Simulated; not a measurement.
Start from LiF in the rock salt structure (space group Fm-3m, No. 225; a = 4.0680 Å). Axes: x, y, z lie along the cube axes.

The values are results of PBE/PAW, no spin-orbit coupling, not measurements.

Base values:

| Property | Value |
|---|---|
| Electron mass | 0.86 mₑ (at Γ) |

Perturbation: compressive biaxial strain of 1.67 % in the plane normal to [111], as in epitaxy on a mismatched substrate; the out-of-plane cell vector and the atoms relax.

Problem. What happens to the ratio −ε⊥/ε∥ and electron mass?

Solution. The ratio −ε⊥/ε∥ comes out as 0.37; the electron mass goes from 0.86 mₑ (at Γ) to 0.88 mₑ (at Γ).

The levels and masses belong to the bands next to the band gap. Effective masses come from finite differences of ±0.01 Å⁻¹. Stability against distortions was not tested.
